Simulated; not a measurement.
Response to strain in Na2S

Start from Na₂S in the anti-fluorite structure (space group Fm-3m, No. 225; a = 6.5014 Å). Axes: x, y, z lie along the cube axes.

Strains are applied to the cell and any free atomic positions relax.

The values are results of PBEsol, without spin-orbit coupling, not measurements.

Notes on the quantities. energy relative to the base: free energy F; pressure: mean of the normal stresses, compression positive.

```tsv
change	shortest interatomic distance	band gap	energy relative to the base	pressure
base	2.815 Å	2.43 eV	0 meV/atom	0.01 GPa
tensor shear ε_xy = +1.71 %	2.793 Å	2.37 eV	+1.5 meV/atom	0.02 GPa
tensor shear ε_xy = +0.86 %	2.803 Å	2.40 eV	+0.4 meV/atom	0.01 GPa
tensor shear ε_xy = +1.43 %	2.796 Å	2.38 eV	+1.0 meV/atom	0.02 GPa
tensor shear ε_xy = +1.14 %	2.800 Å	2.39 eV	+0.7 meV/atom	0.01 GPa
tensor shear ε_xy = +0.29 %	2.811 Å	2.42 eV	0.0 meV/atom	0.01 GPa
tensor shear ε_xy = +2.00 %	2.789 Å	2.36 eV	+2.0 meV/atom	0.03 GPa
tensor shear ε_xy = +0.57 %	2.807 Å	2.41 eV	+0.2 meV/atom	0.01 GPa
```

No phonon test of stability was made.
